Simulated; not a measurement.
A periodic model of amorphous In44W2O72:

```
In22WO36
1.0
   11.86128    -0.15456    -0.17510
   -0.15456    11.54644    -0.03458
   -0.17510    -0.03458    11.81959
In W O
44 2 72
Cartesian
  5.30940   9.50945  10.44483
  3.14789   5.77489   6.47854
  2.13861   7.69423   9.47297
  4.27837   7.18513   0.71039
  0.37729   4.49324   3.74536
  8.60766   3.82374   3.26290
 10.38853   6.80288   9.23742
  5.83243   1.58460   8.62553
  9.50811   1.64912   8.84056
  4.61861   0.27912   5.64301
  8.97674   7.61471   6.39649
 10.94558  10.21200   7.38504
  2.34111   1.22042   3.09033
 10.18059  10.03866  11.18788
  0.69282   4.33338   9.30919
  4.07483   1.55121  11.45992
 11.24983   1.64587   5.32089
  0.40285   6.89923   0.67195
 10.07674   4.45252   6.44049
  1.81256  10.34381   0.09162
  7.71537   9.48039   1.54886
  4.33705   4.84467   9.55090
  2.15505   4.23963   1.01235
  5.96260   7.13768   3.88726
  0.33990   7.37512   6.10437
  7.51482   0.97527  11.48833
  7.74865   4.50079   9.44168
 10.67021   0.79313   1.98213
  2.58397  10.79900   8.71881
  5.15879   8.29850   7.16155
 -0.13402   9.51025   2.61285
  6.36714   1.13960   2.81430
  0.62124   1.56644  10.48286
  6.03692   4.03661   1.04122
  4.06198  10.13991   2.17767
  1.19070  10.84765   5.22369
  8.09293  10.07617   8.82972
  7.71449   2.00528   6.10897
  6.73809   5.29837   6.63242
  2.39998   2.43613   7.18829
 10.05204   3.79567   0.04381
  7.44286  10.12379   5.12355
  2.48208   7.63873   3.59880
  7.66492   6.44613   0.22748
  9.65950   6.91972   3.22445
  4.72513   3.56666   4.33381
  4.06928   7.39739   5.35753
 10.32761   6.32396   5.31488
  6.88847   7.40150   5.96170
  8.54383   5.84572   7.74829
  8.07683  10.63147  11.03034
  6.05306  10.88824   1.77187
  1.18542  10.42031   7.26319
  4.07040   3.53973   0.52816
  8.70602   9.69956   6.76766
  2.48992   0.46853  10.47128
  0.11141   0.21864   0.12404
 10.14062   2.17237   3.52565
  8.23852   4.40923   1.16476
 11.47662   7.21916   2.53276
 10.87594   8.08579   7.40027
  9.74726  10.32888   1.65686
  0.90557   8.83810   4.62979
  7.57819   0.61344   7.90130
  6.22039   5.09857  10.76394
 -0.04783   4.85681   0.99375
  6.83175   3.51733   7.80853
  9.13787   5.56430  10.68049
  1.87316   7.12061   7.47558
  6.50177   3.23547   3.18722
  5.59114   0.16707  10.36723
  7.94028   2.44321  10.04091
  6.47378   8.82324   8.82685
 10.31979   5.06534   3.08542
 10.93599  11.15605   5.51500
  2.34152   6.37591   1.49818
  8.26756   3.97280   5.38472
 -0.02884   3.79861   5.67806
  4.37926   8.07423   2.72499
  9.63027   8.45047   4.18845
  4.56577   2.77199   9.70250
  6.20699   1.90986   0.78472
 10.09384  11.22216   9.03869
  3.45149   3.70463   5.69090
  0.44785   6.53594  10.36133
  9.43138   1.82830   0.70548
  1.56650   6.03623   4.72564
  3.78621   4.37101   3.10368
  2.58736   4.39992   8.17744
  0.72272   2.15946   8.40591
  7.60724   0.56144   4.46772
  5.88985   6.08202   1.62259
  0.47274   0.02768   3.14077
  2.00465   9.31428   2.11121
  1.66098   1.45035   5.34958
  4.97405   6.00423   7.75130
 10.77174   2.84160  10.09372
  3.50064   6.47726  10.57963
  5.57442  10.14955   6.09855
 11.16789   5.20810   8.03096
  1.28459   9.53345   9.96815
  1.61058   3.37907  10.93562
  3.22160   0.35206   1.30303
  7.01647   8.95337   3.48139
  3.81838   9.06798   8.75380
  3.17634  10.96868   4.17663
  5.67045   5.09303   4.82488
  9.74842   2.24465   6.85840
  3.90842   9.27637   0.06477
  9.46436   8.58503   9.81075
  5.61755   2.14753   5.77493
  1.32749   3.00755   2.57130
  3.83929   0.80183   7.58281
 -0.05485   8.96925   0.47106
  4.39597   1.79090   3.55977
  6.61601   8.32897   0.09748
  8.99371   7.53302   1.55485
  8.03606   6.14675   3.62577
```

Methods: PBE, scalar-relativistic without spin-orbit coupling; r2SCAN, scalar-relativistic without spin-orbit coupling. Neutral PBE cell, which sets geometry, pressure and energy: sampling: a 2×2×2 Γ-centred mesh; Fermi-Dirac width 0.02 eV; no spin polarisation.

Preparation: random packing, a CHGNet melt and quench, and a DFT relaxation. O atoms were pushed apart under 1.9 Å during the dynamics, to hinder bonds among them. The hot cell started wider than the set density and was brought back towards it in steps. It is the lowest in DFT energy of 4 quenches. It is a model cell: composition and starting density were chosen by hand, and all elements were melted together. No dispersion term was used. The quench was far faster than any real one, so the model tends to hold more defects than a real film. A cell of this size samples the disorder only roughly. Volume and shape were free in the relaxation.

### Question
Give the pressure, the energy against reference phases and the spacing of the highest filled and lowest empty levels.

### Answer

The pressure on a 2×2×2 Γ-centred mesh is 0.09 GPa and the largest force and stress component on that mesh (the relaxation ran on the zone centre alone) is 0.03 eV/Å and 0.1 GPa. The energy relative to bixbyite In2O3 + WO3 (P4/nmm) (lowest mix at this level among the phases computed, not always the ambient ones) is 15.4 kJ/mol-atom. The level gap on a 2×2×2 Γ-centred mesh (PBE) is 0.49 eV and the level gap at the zone centre (PBE) comes out as 0.47 eV. The level gap at the zone centre (r2SCAN) comes out as 0.93 eV. The distance between the nearest levels spread over more than a fifth of the atoms or a third of the atoms of their main element (six at least) (PBE, zone centre) is 0.79 eV.

### Question
At PBE and the zone centre, how localised are the states just below and above the Fermi level (participation number: the atoms over which a state spreads)?

### Answer
The highest filled state is spread over 6.6 atoms' worth, largest on O102, with weights by element (charge in smoothed Voronoi cells) O 0.95, In 0.04, W 0.00. The lowest empty state is spread over 109.8 atoms' worth, largest on In21, with weights by element (charge in smoothed Voronoi cells) O 0.55, In 0.44, W 0.01.

At PBE the levels at the filled edge of the gap are localised (band-tail or defect states), and the nearest spread-out levels lie 0.8 eV apart at the zone centre.

Bonds are counted up to In-In 3.12 Å, In-W 3.08 Å, In-O 2.74 Å, W-W 3.04 Å, W-O 2.51 Å, O-O 1.58 Å. Two cations that share two anions don't count as bonded, nor two that share one unless they lie closer than In-In 3.04 Å, In-W 3.00 Å, W-W 2.95 Å.

A PBE run started with 1 μB on atoms that lack a bond or may hold spare charge lost its moments; other starts weren't tried.
